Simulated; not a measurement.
Adsorption energy and surface dipole of CF2 on the (110) surface of silicon (H on every dangling bond; a constructed slab, bottom: 2 Si), one in a cell of 42 Å², started at the site 'top H', worked from the runs' numbers; total energies count from the potentials' own zero.

Level of theory: PBE (plane waves to 420 eV, PAW).

Model: 35-atom slab, 12.1 Å thick at the start with caps and adatoms under the adsorbate (thin: gaps and levels are the slab's own), 3x4x1 mesh, Fermi-Dirac 0.01 eV, dipole correction, 16 atoms held, the rest relaxed; no symmetry held; no spin, no spin-orbit, no U, no dispersion correction. At the end its carbon is 1.30 Å from a surface H that it shares with the Si below: a local minimum ahead of insertion into the Si–H bond, which would give a more stable Si–CF2H group. In PBE it is, or lies within 0.03 eV of, the lowest of the starts that converged.

```csv
quantity,value
slab with the adsorbate,-17249.668 eV
"clean slab, same cell and mesh",-15385.659 eV
"reference, CF4(g) − F2(g)",-1871.508 eV
area of the cell,42.31 Å²
change of the step from the bottom to the top vacuum level,0.719 eV
```

### Question
What is the adsorption energy against this reference?

### Answer
E(slab + adsorbate) − E(slab) − E(reference) = 7.50 eV, so in this state the adsorbate is less stable than in the reference (mostly the cost of taking two F from CF4, not a repulsion between CF2 and the surface), at a coverage of 2.36 a nm².

### Question
What dipole does adsorption add to the slab along the outward normal (Helmholtz relation, ε₀ = 0.005526 e/(V·Å))?

### Answer
p = −ε₀·A·ΔV = -0.168 e·Å = -0.81 D; its negative end points to the vacuum, which raises the vacuum level.
